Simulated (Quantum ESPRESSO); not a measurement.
Quantum ESPRESSO run on SrHfO3 (Pm-3m, 5 atoms in the cell): self-consistent single point.

Computed with PBEsol, PseudoDojo standard norm-conserving (PBESOL) pseudopotentials (plane waves; Quantum ESPRESSO 7.5).

```
CELL_PARAMETERS angstrom
      4.11380     0.00000     0.00000
      0.00000     4.11380     0.00000
      0.00000     0.00000     4.11380
ATOMIC_POSITIONS crystal
  O  0.50000 0.00000 0.00000
  O  0.00000 0.50000 0.00000
  O  0.00000 0.00000 0.50000
  Sr 0.50000 0.50000 0.50000
  Hf 0.00000 0.00000 0.00000
```

Reference input (self-consistent single point, DFT, PBEsol, plane waves, PseudoDojo standard norm-conserving (PBESOL) pseudopotentials): ecutwfc = 85 Ry; occupations = smearing; smearing = fermi-dirac; degauss = 0.0036749 Ry; potentials = {O: O.upf, Sr: Sr.upf, Hf: Hf.upf}; K_POINTS = automatic 8 8 8 0 0 0; conv_thr = 1e-11 Ry; mixing_beta = 0.5. This run's input differs from it in these lines:

```diff
@@ -11,3 +11,3 @@
     ntyp = 3
-    ecutwfc = 85
+    ecutwfc = 42
     occupations = 'smearing'
```

Log, with long lists cut:

```
     Self-consistent Calculation

     iteration #  1     ecut=    42.00 Ry     beta= 0.50

     total energy              =    -280.03005772 Ry
     estimated scf accuracy    <       1.05180083 Ry

     iteration #  2     ecut=    42.00 Ry     beta= 0.50

     total energy              =    -280.35212442 Ry
     estimated scf accuracy    <       0.31966495 Ry

     iteration #  3     ecut=    42.00 Ry     beta= 0.50

     total energy              =    -280.40039658 Ry
     estimated scf accuracy    <       0.01432028 Ry

   [... 10 blocks of this kind left out ...]

     iteration # 14     ecut=    42.00 Ry     beta= 0.50

     total energy              =    -280.40503808 Ry
     estimated scf accuracy    <          1.4E-11 Ry

     iteration # 15     ecut=    42.00 Ry     beta= 0.50
     End of self-consistent calculation

     the Fermi energy is    11.5664 ev

!    total energy              =    -280.40503808 Ry
     estimated scf accuracy    <          8.4E-13 Ry
     smearing contrib. (-TS)   =      -0.00000000 Ry
     internal energy E=F+TS    =    -280.40503808 Ry

     convergence has been achieved in  15 iterations

     Forces acting on atoms (cartesian axes, Ry/au):

     atom    1 type  1   force =     0.00000000    0.00000000    0.00000000
   [... zero for the other atoms too ...]

     Total force =     0.000000     Total SCF correction =     0.000000

          total   stress  (Ry/bohr**3)                   (kbar)     P=     -510.73
  -0.00347186   0.00000000   0.00000000         -510.73        0.00        0.00
   0.00000000  -0.00347186   0.00000000            0.00     -510.73        0.00
   0.00000000   0.00000000  -0.00347186            0.00        0.00     -510.73

   JOB DONE.
```

The run converged in 15 iterations. Against the reference run the free energy goes up by 1.18 eV/atom, the pressure goes from -2.59 to -51.07 GPa and the gap on the mesh moves little (3.732 to 3.734 eV). The full log also holds: “c_bands:  1 eigenvalues not converged”.

The starting cell comes from a database of published, mostly measured structures (it also holds non-ambient and calculated ones), without a prior relaxation at this level. Spin-orbit coupling is off. At the lowered cutoff the pressure carries the error of an incomplete plane-wave basis.
